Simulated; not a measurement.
Starting structure for a constructed model of the (110) surface of bcc Ta, a cell of two sites (a+b, b-a) layer of Pb, one a cell, on the site that continues the host's stacking (bottom of the slab: a bare face, its two planes held).

```yaml
crystal:
  lattice:
    - [1.91624, 2.70998, 0.00000]
    - [-3.83249, 2.70998, 0.00000]
    - [0.00000, 0.00000, 31.00000]
  atoms:
    - { symbol: Ta, position: [0.50000, 0.00000, 0.26510] }
    - { symbol: Ta, position: [0.00000, 0.50000, 0.26510] }
    - { symbol: Ta, position: [0.00000, 0.00000, 0.34081] }
    - { symbol: Ta, position: [0.50000, 0.50000, 0.34081] }
    - { symbol: Ta, position: [0.50000, 0.00000, 0.41651] }
    - { symbol: Ta, position: [0.00000, 0.50000, 0.41651] }
    - { symbol: Ta, position: [0.00000, 0.00000, 0.49222] }
    - { symbol: Ta, position: [0.50000, 0.50000, 0.49222] }
    - { symbol: Ta, position: [0.50000, 0.00000, 0.56793] }
    - { symbol: Ta, position: [0.00000, 0.50000, 0.56793] }
    - { symbol: Ta, position: [0.00000, 0.00000, 0.64363] }
    - { symbol: Ta, position: [0.50000, 0.50000, 0.64363] }
    - { symbol: Pb, position: [0.50000, 0.00000, 0.73490] }
```

Computed with PBE (plane waves to 420 eV, PAW).

Slab: 13 atoms, 14.6 Å thick at the start; k 11x8x1, smearing 0.1 eV, dipole-corrected; 4 atoms held, the rest relaxed; start symmetry kept, larger cells not searched; no spin, no spin-orbit, no U. Held atoms (counted from 1): 1, 2, 3, 4.

### Question
Which atoms move most when this structure relaxes, how far, and what energy is gained?

### Answer
the energy falls by 0.15 eV. It is one candidate, not shown to be the stable structure of the face. Moves over a fifth of the largest (Å, atoms counted from 1):

| atom | Δx | Δy | Δz |
|---|---|---|---|
| Pb13 | 0.00 | 0.00 | -0.33 |
| Ta11 | 0.00 | 0.00 | -0.07 |
| Ta12 | 0.00 | 0.00 | -0.07 |

Path of the relaxation:

```json
[
 {"step": "1", "E − E_final (eV)": "0.147", "largest force component (eV/Å)": "0.853"},
 {"step": "2", "E − E_final (eV)": "0.026", "largest force component (eV/Å)": "0.341"},
 {"step": "3", "E − E_final (eV)": "0.004", "largest force component (eV/Å)": "0.160"},
 {"step": "4", "E − E_final (eV)": "0.000", "largest force component (eV/Å)": "0.021"},
 {"step": "5", "E − E_final (eV)": "0.000", "largest force component (eV/Å)": "0.009"}
]
```
